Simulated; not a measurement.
LiBr under a change: 7 layers

Start from LiBr in the rock salt structure (space group Fm-3m, No. 225; a = 5.5111 Å). Axes: x, y, z lie along the cube axes.

Modification: a free-standing slab of 7 layers (14 atoms, 2 a layer) is cut normal to the z axis, with 15 Å of vacuum and the in-plane cell held at bulk.

Level of theory: PBE, spin-orbit coupling left out. Settings: 9×9×1 k-points, 0.05 eV Fermi–Dirac smearing, for the changed cell.

The layer's space group (with vacuum) amounts to P4/mmm (No. 123) and the band gap decreases by 0.05 eV, from 4.91 eV to 4.86 eV. The gap character comes out as indirect, Γ–X (43 % along) → Γ and the smallest direct gap falls by 0.037 eV (4.91 eV → 4.88 eV). The excess energy per area of both faces (slab less bulk energy over the cell's area: twice a surface energy) is 0.19 J/m² and the thickness between the outermost nuclei comes out as 16.68 Å. The change of the spacing d12 from its bulk value of 2.756 Å is -3.4 % and the change of the spacing d23 from its bulk value of 2.756 Å is +2.0 %.

The excess energy carries the mismatch between the slab's and the bulk's meshes. Stability against distortions was not tested. Labels are those of the standard path for the cell's own space group.
